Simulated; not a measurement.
The parent structure is KMgF3 in the cubic perovskite structure (space group Pm-3m, No. 221; a = 4.054 Å). Axes: x, y, z lie along the cube axes.

All numbers come from Kohn–Sham DFT with the PBE functional, run with PAW and 420 eV plane waves, no spin-orbit coupling.

For the base:

- Electron mass = 0.52 mₑ (at Γ)

It is then changed as follows: a pure shear with ε_xy = ε_yx = 0.0033; the atoms relax in the strained cell.

Q: Estimate the effect on the stress and electron mass.

A: The stress (xx, yy, zz, yz, xz, xy; compression positive) comes out as (0.01, 0.01, 0.01, 0.00, 0.00, -0.29) GPa; the electron mass remains 0.52 mₑ (at Γ).

The levels and masses belong to the bands next to the band gap. Masses are band curvatures over ±0.01 Å⁻¹ around the edge. No phonon test of stability was made.
